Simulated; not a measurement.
# bcc V (1 1 0) on zinc-blende GaAs (1 1 0) (film strained to the substrate, started from cuts of the bulks and a machine-learned relaxation)

A periodic stack without vacuum, bcc V (1 1 0) on zinc-blende GaAs (1 1 0) (film strained to the substrate, started from cuts of the bulks and a machine-learned relaxation): substrate slab As8Ga8, film V20, surface cells [[0, -1], [1, -1]] and [[0, -1], [4, 1]], film strained by -4.1 and -4.1 %, outermost planes AsGa/AsGa and V/V as cut, which need not be the usual terminations and can put a slab off its formula.

The start was prepared with a machine-learned potential, and the result is one local minimum, with the in-plane cell held and forces under 0.04 eV/Å; the film can end far from its bulk form.

The numbers are results of PBE (plane waves to 420 eV, PAW), not measurements. No spin–orbit coupling; the runs are not spin-polarised; PBE gaps are too small against experiment. Its k-point mesh 9×6×1, Fermi–Dirac width 0.05 eV.

The interface area is 23.3 Å² and the period is 27.62 Å. The gaps between the outermost planes at the two interfaces is 1.81 and 1.81 Å and the As–V contacts across the interfaces within 1.22 times the sum of covalent radii comes out as 8, mean 2.62 Å. The Ga–V contacts across the interfaces within 1.22 times the sum of covalent radii is 8, mean 2.76 Å and the estimate of the barrier is withheld, since the Fermi level falls at or inside a band of the host, which a slab this thin can't settle.

```xyz
36
Lattice="4.0618 0.0008 -0.0996 4.0626 5.7458 0.0040 -3.3876 -1.8942 27.6787" Properties=species:S:1:pos:R:3 pbc="T T T"
As     3.0396     1.8193     0.9506
As     5.1279     4.9163     3.1833
As     3.1480     2.0140     5.1953
As     5.2307     4.8445     7.2305
As     3.2495     1.9344     9.2541
As     5.3299     4.7751    11.2897
As     3.3474     1.8580    13.3006
As     5.4277     4.4190    15.5272
Ga     3.0964     0.6099     3.1475
Ga     5.0675     3.9656     0.9169
Ga     3.1993     0.5328     7.1971
Ga     5.1796     3.4372     5.1813
Ga     3.2984     0.4527    11.2500
Ga     5.2809     3.3682     9.2345
Ga     3.3984     0.8268    15.5322
Ga     5.3789     3.2974    13.2847
V     -0.6217    -1.3329    17.4037
V      1.4136     0.2080    17.5308
V      3.4524     1.5875    17.8820
V      1.4148     2.9319    17.6131
V     -2.5967    -1.3051    19.8126
V     -0.5636     0.0922    19.8813
V      1.4697     1.5624    19.8920
V      3.5014     3.0387    19.8448
V     -0.5109    -1.3226    22.0650
V      1.5213     0.1058    22.0874
V     -0.5074     1.5384    22.1532
V      1.5235     2.9845    22.1101
V     -2.4860    -1.3277    24.3430
V     -0.4536     0.0735    24.4410
V      1.5764     1.4691    24.3417
V      3.6065     2.9383    24.2727
V     -0.3985    -1.4934    26.5906
V      1.6376    -0.0230    26.7472
V     -0.3971     1.5274    26.6794
V      1.6245     2.9279    26.2775
```
